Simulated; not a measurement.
# zincblende InP (F-43m): a fit under uniaxial stress along [110] (tension)

Cell and atoms relaxed with PBEsol to each stress σ (compression positive); gaps by PBE with spin-orbit coupling, rigid bands (plane waves, PAW). Unloaded cell: a = b = c = 4.1564 Å, α = β = γ = 60.00°.

```json
[
 {"σ (GPa)": "0", "strain along [110] (%)": "0", "gap (eV)": "0.641"},
 {"σ (GPa)": "-1.00", "strain along [110] (%)": "1.16", "gap (eV)": "0.583"},
 {"σ (GPa)": "-5.00", "strain along [110] (%)": "6.54", "gap (eV)": "0.331"},
 {"σ (GPa)": "-7.00", "strain along [110] (%)": "9.96", "gap (eV)": "0.275"}
]
```

**Question.** Fit E_g = 0.641 eV + aσ + bσ² and ε = cσ + dσ² to the loaded rows by least squares.

**Answer.** a = 0.0778 eV/GPa, b = 0.00355 eV/GPa²; c = -1.05 %/GPa, d = 0.0529 %/GPa².

**Question.** One run was withheld, at σ = -3.00 GPa. Predict its gap and its strain along [110], then set them beside the run.

**Answer.** E_g = 0.641 + (0.0778)(-3.00) + (0.00355)(-3.00)² = 0.440 eV and ε = (-1.05)(-3.00) + (0.0529)(-3.00)² = 3.63 %. The run gave 0.452 eV and 3.68 %, misses of 0.012 eV and 0.05 percentage points.

Gaps are resolved to about 0.01 eV; third decimals are kept for the arithmetic. Every relaxation keeps the zincblende phase (space group Imm2 under this load), so a transition, a distortion that breaks the symmetry or fracture can't show.
